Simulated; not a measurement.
Related cells compared by their work function (top / bottom face where they differ).

Cell A: a slab of Co (hcp, P6₃/mmc) cut along (0001), 33 atoms, hexagonal cell of 4.99 Å (21.5 Å²), symmetry P3m1, 15.2 Å thick under 16 Å of vacuum, in-plane vectors held at the crystal's; planes from bottom to top: Co4 × 8 | O; added, foreign or displaced atoms, above the top plane: O bound to 3 Co at 1.85 Å; spin state with PBE: parallel moments, net moment 52.1 μB a cell, k-point mesh 8×8×1.
```
CELL_PARAMETERS angstrom
      4.98667     0.00000     0.00000
      2.49334     4.31858     0.00000
      0.00000     0.00000    31.25797
ATOMIC_POSITIONS crystal
  Co 0.83332 0.33335 0.25667
  Co 0.33333 0.33333 0.25665
  Co 0.83332 0.83332 0.25667
  Co 0.33335 0.83332 0.25667
  Co 0.00000 0.00000 0.31938
  Co 0.49999 0.00001 0.31937
  Co 0.00001 0.49999 0.31937
  Co 0.49999 0.49999 0.31937
  Co 0.83331 0.33337 0.38483
  Co 0.33333 0.33333 0.38478
  Co 0.83331 0.83331 0.38483
  Co 0.33337 0.83331 0.38483
  Co 0.00000 0.00000 0.44902
  Co 0.49998 0.00004 0.44893
  Co 0.00004 0.49998 0.44893
  Co 0.49998 0.49998 0.44893
  Co 0.83344 0.33312 0.51381
  Co 0.33333 0.33333 0.51396
  Co 0.83344 0.83344 0.51381
  Co 0.33312 0.83344 0.51381
  Co 0.00000 0.00000 0.57852
  Co 0.50013 0.99974 0.57799
  Co 0.99974 0.50013 0.57799
  Co 0.50013 0.50013 0.57799
  Co 0.83291 0.33418 0.64345
  Co 0.33333 0.33333 0.64264
  Co 0.83291 0.83291 0.64345
  Co 0.33418 0.83291 0.64345
  Co 0.00000 0.00000 0.70457
  Co 0.50483 0.99033 0.70754
  Co 0.99033 0.50483 0.70754
  Co 0.50483 0.50483 0.70754
  O  0.33333 0.33333 0.74288
```

Cell B: a slab of Co (hcp, P6₃/mmc) cut along (0001), 9 atoms, hexagonal cell of 2.49 Å (5.4 Å²), symmetry P3m1, 15.3 Å thick under 16 Å of vacuum, in-plane vectors held at the crystal's; planes from bottom to top: Co × 8 | O; added, foreign or displaced atoms, above the top plane: O bound to 3 Co at 1.78 Å; spin state with PBE: parallel moments, net moment 11.8 μB a cell, k-point mesh 21×21×1.
```
CELL_PARAMETERS angstrom
      2.49334     0.00000     0.00000
      1.24667     2.15929     0.00000
      0.00000     0.00000    31.25797
ATOMIC_POSITIONS crystal
  Co 0.66667 0.66667 0.25623
  Co 0.00000 0.00000 0.31893
  Co 0.66667 0.66667 0.38432
  Co 0.00000 0.00000 0.44856
  Co 0.66667 0.66667 0.51310
  Co 0.00000 0.00000 0.57782
  Co 0.66667 0.66667 0.64198
  Co 0.00000 0.00000 0.71054
  O  0.66667 0.66667 0.74413
```

All numbers come from an electronic-structure code, plane waves with PAW, the program's default PAW set, cutoff 420 eV. The structures are at rest with PBE, within the held lattices. Neutral cells; Fermi-Dirac smearing of at most 0.10 eV in the solids, energies taken to zero width. Larger cells are relaxed from a start prepared with the learned potential CHGNet, on a coarser mesh till forces fall under 0.03 eV/Å, which some starts already meet. The structures are the rest points that the relaxations reached, not proven lowest. The d electrons get no Hubbard U. Spin states are those reached from the starting moments, not proven ground states. No correction for cell size. A dispersion term ran beside these levels; it doesn't touch the electrons. Vacuum level less Fermi level; the slabs are metallic.

Q: Give the work function (top / bottom face where they differ) (eV) at the level PBE, cell by cell.

A: 
| cell | PBE |
|---|---|
| A | 5.47 / 4.97 |
| B | 6.63 / 4.96 |

With PBE the top face's value of B exceeds that of A by 1.16 eV.
